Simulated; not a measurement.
## Effect of biaxial strain +0.30 %, plane normal [001], relaxed out of plane on As

The reference is As (space group R-3m, No. 166; a = 3.7449 Å, c = 9.7546 Å (hexagonal axes); layered; relaxed with 0.1 eV smearing). Axes: x lies along a and z along c of the hexagonal cell.

Now apply this change: biaxial strain +0.30 %, plane normal [001], relaxed out of plane (Cartesian); in-plane vectors clamped, the third vector and the atoms free.

All numbers come from PBEsol-D3(BJ) (PAW; 420 eV plane waves; scalar-relativistic without spin-orbit coupling). Settings: 19×19×19 k-points, 0.1 eV Fermi–Dirac smearing.

| quantity | base | changed | shift |
|---|---|---|---|
| volume per atom | 19.75 Å³ | 19.81 Å³ | +0.06 Å³ |
| shortest interatomic distance | 2.518 Å | 2.521 Å | +0.003 Å |
| energy relative to the base (free energy F) | 0 meV/atom | +0.2 meV/atom | +0.2 meV/atom |
| pressure (mean of the normal stresses, compression positive) | 0.0 GPa | -0.3 GPa | -0.3 GPa |
| band gap | zero | zero | – |
| out-of-plane strain | – | -0.29 % | – |
| mean in-plane stress (compression positive) | – | -0.5 GPa | – |

Stability against distortions was not tested.
